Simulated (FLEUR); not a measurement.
**Input and output of a self-consistent single point for BaS (Fm-3m, 2 atoms in the cell) (FLEUR)**

Method of the run: FLEUR with PBEsol, all-electron FLAPW (FLEUR), scalar-relativistic valence.

Input:

Input of the input generator:

```
BaS
&input film=f /
0.0000000000 0.7071067812 0.7071067812
0.7071067812 0.0000000000 0.7071067812
0.7071067812 0.7071067812 0.0000000000
8.5641775107
1.0 1.0 1.0

2
56 0.0000000000 0.0000000000 0.0000000000
16 0.5000000000 0.5000000000 0.5000000000

&comp jspins=1 /
&exco xctyp='PBEs' /
&kpt div1=3 div2=3 div3=3 /
&end /
```

```xml
<?xml version="1.0" encoding="UTF-8" standalone="no"?>
<fleurInput fleurInputVersion="0.39">
   <comment>
      BaS                                                                                                 
   </comment>
   <calculationSetup>
      <cutoffs Kmax="3.8" Gmax="15.2" GmaxXC="15.2" numbands="0"/>
      <scfLoop itmax="80" minDistance="0.00001" maxIterBroyd="25" imix="Anderson" alpha="0.05" precondParam="0.0" spinf="2.0"/>
      <coreElectrons ctail="T" frcor="F" kcrel="0" coretail_lmax="0"/>
      <xcFunctional name="PBEs" relativisticCorrections="F"/>
      <magnetism jspins="1"/>
      <soc l_soc="F" theta="0.0" phi="0.0" spav="F"/>
      <expertModes spex="0" secvar="F"/>
      <geometryOptimization l_f="T" forcealpha="1.0" forcemix="BFGS" epsdisp="0.00001" epsforce="0.00001"/>
      <ldaU l_linMix="F" mixParam="0.05" spinf="1.0"/>
   </calculationSetup>
   <cell>
      <bzIntegration valenceElectrons="16.0" mode="hist" fermiSmearingEnergy="0.00073499">
         <kPointListSelection listName="default-1"/>
         <!-- k-points included here -->
         <xi:include xmlns:xi="http://www.w3.org/2001/XInclude" href="kpts.xml"> </xi:include>
      </bzIntegration>
      <!-- symmetry operations included here -->
      <xi:include xmlns:xi="http://www.w3.org/2001/XInclude" href="sym.xml"> </xi:include>
      <bulkLattice scale="1.0">
         <bravaisMatrix>
            <row-1>    0.0000000000000000     6.0557879932165060     6.0557879932165060</row-1>
            <row-2>    6.0557879932165060     0.0000000000000000     6.0557879932165060</row-2>
            <row-3>    6.0557879932165060     6.0557879932165060     0.0000000000000000</row-3>
         </bravaisMatrix>
      </bulkLattice>
   </cell>
   <atomSpecies>
      <species name="Barium (Ba)" element="Ba" atomicNumber="56">
         <mtSphere radius="2.68" gridPoints="925" logIncrement="0.014"/>
         <atomicCutoffs lmax="10" lnonsphr="8"/>
         <electronConfig flipSpins="F">
            <coreConfig>(1s1/2) (2s1/2) (2p1/2) (2p3/2) (3s1/2) (3p1/2) (3p3/2) (4s1/2) (3d3/2) (3d5/2) (4p1/2) (4p3/2) (4d3/2) (4d5/2)</coreConfig>
            <valenceConfig>(5s1/2) (5p1/2) (5p3/2) (6s1/2)</valenceConfig>
         </electronConfig>
         <energyParameters s="6" p="6" d="5" f="4"/>
         <lo type="SCLO" l="0" n="5" eDeriv="0"/>
         <lo type="SCLO" l="1" n="5" eDeriv="0"/>
      </species>
      <species name="Sulfur (S)" element="S" atomicNumber="16">
         <mtSphere radius="2.68" gridPoints="925" logIncrement="0.013"/>
         <atomicCutoffs lmax="10" lnonsphr="8"/>
         <electronConfig flipSpins="F">
            <coreConfig>(1s1/2) (2s1/2) (2p1/2) (2p3/2)</coreConfig>
            <valenceConfig>(3s1/2) (3p1/2) (3p3/2)</valenceConfig>
            <stateOccupation state="(3p1/2)" spinUp="0.6666666666667" spinDown="0.6666666666667"/>
            <stateOccupation state="(3p3/2)" spinUp="1.3333333333333" spinDown="1.3333333333333"/>
         </electronConfig>
         <energyParameters s="3" p="3" d="3" f="4"/>
      </species>
   </atomSpecies>
   <atomGroups>
      <atomGroup species="Barium (Ba)">
         <relPos label="                   1">.0000000000 .0000000000 .0000000000</relPos>
         <force calculate="T" relaxXYZ="TTT"/>
      </atomGroup>
      <atomGroup species="Sulfur (S)">
         <relPos label="                   2">1.000/2.000 1.000/2.000 1.000/2.000</relPos>
         <force calculate="T" relaxXYZ="TTT"/>
      </atomGroup>
   </atomGroups>
   <output dos="F" band="F" slice="F">
      <checks vchk="F" cdinf="F"/>
      <bandDOS minEnergy="-.5*Htr" maxEnergy="0.5*Htr" sigma="0.015" storeEVData="T"/>
      <vacuumDOS vacdos="F" integ="F" star="F" nstars="0" locx1="0.0" locy1="0.0" locx2="0.0" locy2="0.0" nstm="0" tworkf="0.0"/>
      <unfoldingBand unfoldBand="F" supercellX="1" supercellY="1" supercellZ="1"/>
      <plotting iplot="0" polar="F">
         <plot TwoD="T" vec1="  1.0  0.0  0.0" vec2="  0.0  1.0  0.0" vec3="  0.0  0.0  1.0" zero="  0.0  0.0  0.0" file="plot"/>
      </plotting>
      <chargeDensitySlicing numkpt="0" minEigenval="0.0" maxEigenval="0.0" nnne="0" pallst="F"/>
      <specialOutput eonly="F"/>
      <magneticCircularDichroism mcd="F" energyLo="-10.0" energyUp="0.0"/>
   </output>
  <!-- We include the file relax.xml here to enable relaxations (see documentation) -->
  <xi:include xmlns:xi="http://www.w3.org/2001/XInclude" href="relax.xml"> <xi:fallback/> </xi:include>
</fleurInput>
```

Output, abridged:

```
      Welcome to FLEUR        (www.flapw.de)
      MaX-Release 8.1          (www.max-centre.eu)

 ========== k-point set info ==========
 Selected k-point list: default-1
 k-point list type: mesh
 3 x 3 x 3
 Number of k points: 4

 ------------Calculation Setup---------------------------
           1           2           4
 Number of basis functions:          431
 Iteration:     1   Distance:       6.01389472 me/bohr^3
 Iteration:     2   Distance:       5.32899579 me/bohr^3
 Iteration:     3   Distance:       2.42304848 me/bohr^3
 Iteration:     4   Distance:       1.49934751 me/bohr^3
 Iteration:     5   Distance:       0.47386658 me/bohr^3
 Iteration:     6   Distance:       0.41853374 me/bohr^3
   [... 4 lines left out ...]
 Iteration:    11   Distance:       0.00166263 me/bohr^3
 Iteration:    12   Distance:       0.00025666 me/bohr^3
 Iteration:    13   Distance:       0.00002448 me/bohr^3
 Iteration:    14   Distance:       0.00001759 me/bohr^3
 Iteration:    15   Distance:       0.00000405 me/bohr^3

 Run finished successfully
 Stop message:
   Structural relaxation: Done

[file out, last iteration]
             iter=     16
          p o t e n t i a l   g e n e r a t o r
[...]
          integral of pseudo charge density inside the slab=        0.000000   0.000000
     coulomb potential in the interstitial region:
          density-coulomb potential integrals
          total density-coulomb potenti   -14024.0845199523
          density-effective potential integrals for spin  1
          total density-effective poten   -1.4313468988E+04
          charge density-energy density integrals
          total charge density-energy d   -2.2018863752E+02
 Updated energy parameters for spin:           1
  Atom    1 6s branch from -0.59 to  3.04 htr. ; e_l =  0.1984
  Atom    1 6p branch from  0.11 to  3.78 htr. ; e_l =  0.3061
  Atom    1 5d branch from -2.81 to  1.23 htr. ; e_l =  0.2802
  Atom    1 4f branch from -9.99 to  0.66 htr. ; e_l =  0.4573
  Atom    1 5s branch from -8.46 to -0.59 htr. ; e_l(l -0.7684
  Atom    1 5p branch from -6.16 to  0.11 htr. ; e_l(l -0.2387
  Atom    2 3s branch from -7.26 to  0.04 htr. ; e_l = -0.1829
  Atom    2 3p branch from -5.24 to  0.53 htr. ; e_l =  0.1619
  Atom    2 3d branch from -9.99 to  1.23 htr. ; e_l =  0.4847
  Atom    2 4f branch from -9.99 to  2.75 htr. ; e_l =  0.6683
[...]
 fermi energy and band-weighting factors:
at   0.33333   0.33333   0.33333   k-weight:    0.296296
   13 eigenvalues :
   -0.764816   -0.251005   -0.217338   -0.217338   -0.151254    0.132111    0.158779    0.158779
    0.347397    0.382861    0.382861    0.407248    0.451961
   [... 2 blocks of this kind left out ...]

[...]
FERMIE:
          first approx. to ef    (T=0)  :   0.188678 htr   (energy of the highest occ. eigenvalue)
          number of occ. states  (T=0)  :         32
          first approx. to seigv (T=0)  :  -2.265298 htr
          sum of weights of occ. states :   8.000000
          sum of semicore charge        :   0.000000 e
FERHIS:  Fermi-Energy by histogram:
          bandgap                     :   0.087654 htr
          charge neutrality (T=0)     :   0.000000    (zero if the highest occ. eigenvalue is "entirely" occupied)
          no eigenvalues within 8 tkb of ef reverts to the t=0 k method.
          number of occ. states       :        32
          sum of the valence weights  :    8.000000
          entropy         :   0.000000 *kb htr/K =   0.00000 htr/K
          sum of val. single particle energies:        -2.2652978772 htr
 Direct bandgap for spin            1 :    9.3164994505262361E-002  Htr
 at k-point            2  with k-vector    0.0000000000000000       0.33333333333333331       0.33333333333333331
          valence density: spin= 1
[...]
     l-like charge
     atom     s        p        d        f        total
 -->  1    1.94772  5.28068  0.18852  0.02626    7.44506
 -->  2    1.77711  3.92634  0.01697  0.00456    5.72663
          total charge for spin  1=   16.000000
          interst. charge =       2.828309
          mt charge=              7.445058    5.726632
          total charge  =   16.000000
          z= 56.     r(1)=  0.645805E-05     dx= 0.014000     m.t.index= 925
               n    l     j    energy       weight
               1.   0.   0.5-1367.0554      2.0000
               2.   0.   0.5 -215.6023      2.0000
               2.   1.   0.5 -203.0834      2.0000
   [... 11 lines left out ...]
          atom type    1  (spin 1)
          kinetic energy=  0.863947955063E+04     sum of the eigenvalues= -0.500441929431E+04
          0.00091598  electrons lost from core.
          z= 16.     r(1)=  0.162701E-04     dx= 0.013000     m.t.index= 925
               n    l     j    energy       weight
               1.   0.   0.5  -87.7471      2.0000
               2.   0.   0.5   -7.2610      2.0000
               2.   1.   0.5   -5.2727      2.0000
               2.   1.   1.5   -5.2264      4.0000
          atom type    2  (spin 1)
          kinetic energy=  0.386830121180E+03     sum of the eigenvalues= -0.221467364186E+03
          0.00000296  electrons lost from core.
          total charge for spin  1=   72.000000
          interst. charge =       2.829227
          mt charge=             53.444142   15.726631
          total charge  =   72.000000
          zc=    72.000000     qfix=    1.000000
     t o t a l  e n e r g y
          sum of eigenvalues =             -5228.1519563694
          density-coulomb potential int   -14024.0845199523
          density-effective potential i   -14313.4689880967
          charge density-ex.-corr.energ     -220.1886375178
          el.-nucl. inter. diff. m.t.       9878.1812766930
          Madelung term for atom type:       -30.3567666453
          el.-nucl. inter. diff. m.t.        475.9767700583
          Madelung term for atom type:        -3.4741148804
 ---->    total energy=                    -8534.9027940437 htr
 ---->    (input%tkb*entropy) TS=              0.0000000000 htr
 ---->    free energy=                     -8534.9027940437 htr
      extrapolation for T->0
 ---->    total electron energy=           -8534.9027940437 htr
 ***** TOTAL FORCES ON ATOMS *****
 TOTAL FORCE FOR ATOM TYPE=  1  X=  0.000   Y=  0.000   Z=  0.000
                       FX_TOT= 0.000000 FY_TOT= 0.000000 FZ_TOT= 0.000000
 TOTAL FORCE FOR ATOM TYPE=  2  X=  6.056   Y=  6.056   Z=  6.056
                       FX_TOT= 0.000000 FY_TOT= 0.000000 FZ_TOT= 0.000000
 Structural relaxation: Done
```

The run converged in 15 iterations. FLEUR gives forces in its relaxation mode, with a further iteration, so its stop message speaks of a relaxation.

The starting cell has typed, rounded lattice constants, without a prior relaxation at this level. Its lattice was rescaled by up to half a per cent. Values depend on the basis (sphere radii, cutoffs, local orbitals), which need not be converged. Another mesh or the band path of this cell gives a smaller gap, so this value is not converged in the mesh.

Cost on one core of a shared machine: roughly 30 s.
